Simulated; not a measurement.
A geometry from early in the relaxation of the (111)A surface of zinc-blende CdTe, Cd-terminated, CH3 on every top atom (bottom of the slab: 2 H on 4 bottom sites).

Host crystal: zinc-blende CdTe, with a band gap (PBE, scalar-relativistic without spin-orbit coupling).

```
CELL_PARAMETERS angstrom
      9.36209     0.00000     0.00000
     -4.68105     8.10781     0.00000
      0.00000     0.00000    33.00000
ATOMIC_POSITIONS crystal
  Te 0.00000 0.00000 0.29937
  Te 0.50000 0.00000 0.29937
  Te 0.00000 0.50000 0.29937
  Te 0.50000 0.50000 0.29937
  Cd 0.33333 0.16667 0.32832
  Cd 0.83333 0.16667 0.32832
  Cd 0.33333 0.66667 0.32832
  Cd 0.83333 0.66667 0.32832
  Te 0.33333 0.16667 0.41519
  Te 0.83333 0.16667 0.41519
  Te 0.33333 0.66667 0.41519
  Te 0.83333 0.66667 0.41519
  Cd 0.16667 0.33333 0.44414
  Cd 0.66667 0.33333 0.44414
  Cd 0.16667 0.83333 0.44414
  Cd 0.66667 0.83333 0.44414
  Te 0.16667 0.33333 0.53101
  Te 0.66667 0.33333 0.53101
  Te 0.16667 0.83333 0.53101
  Te 0.66667 0.83333 0.53101
  Cd 0.00000 0.00000 0.55996
  Cd 0.50000 0.00000 0.55996
  Cd 0.00000 0.50000 0.55996
  Cd 0.50000 0.50000 0.55996
  Te 0.00000 0.00000 0.64683
  Te 0.50000 0.00000 0.64683
  Te 0.00000 0.50000 0.64683
  Te 0.50000 0.50000 0.64683
  Cd 0.33333 0.16667 0.67578
  Cd 0.83333 0.16667 0.67578
  Cd 0.33333 0.66667 0.67578
  Cd 0.83333 0.66667 0.67578
  H  0.00000 0.00000 0.24634
  H  0.50000 0.50000 0.24634
  C  0.33333 0.16667 0.74245
  H  0.44335 0.16667 0.75366
  H  0.33333 0.27669 0.75366
  H  0.22332 0.05665 0.75366
  C  0.83333 0.16667 0.74245
  H  0.94335 0.16667 0.75366
  H  0.83333 0.27669 0.75366
  H  0.72332 0.05665 0.75366
  C  0.33333 0.66667 0.74245
  H  0.44335 0.66667 0.75366
  H  0.33333 0.77668 0.75366
  H  0.22332 0.55665 0.75366
  C  0.83333 0.66667 0.74245
  H  0.94335 0.66667 0.75366
  H  0.83333 0.77668 0.75366
  H  0.72332 0.55665 0.75366
```

Set-up: 50 atoms, 16.7 Å thick at the start with caps and adatoms; mesh 3x3x1; 0.025 eV smearing; dipole correction on; one frame; no symmetry held; no spin (no spin-polarised run to compare, though such a face may carry moments), no spin-orbit, no U.

### Question
Which of the free atoms feel forces over three tenths of the largest with PBE, and what are they? Held atoms (counted from 1): 9, 10, 11, 12, 13, 14, 15, 16.

### Answer


| atom | Fx (eV/Å) | Fy | Fz |
|---|---|---|---|
| H33 | 0.01 | -0.01 | 1.02 |
| H34 | 0.01 | -0.01 | 1.02 |
| Te1 | -0.04 | 0.02 | -0.85 |
| Te4 | -0.04 | 0.02 | -0.85 |
| Cd5 | 0.73 | -0.42 | 0.05 |
| Cd8 | 0.73 | -0.42 | 0.05 |
| Cd6 | -0.70 | 0.41 | -0.04 |
| Cd7 | -0.70 | 0.41 | -0.04 |
| C35 | 0.00 | 0.00 | 0.49 |
| C47 | 0.00 | 0.00 | 0.49 |
| C39 | 0.00 | 0.00 | 0.48 |
| C43 | 0.00 | 0.00 | 0.48 |
| Te26 | 0.00 | 0.00 | -0.41 |
| Te27 | 0.00 | 0.00 | -0.41 |
| Te25 | 0.00 | 0.00 | -0.39 |
| Te28 | 0.00 | 0.00 | -0.39 |
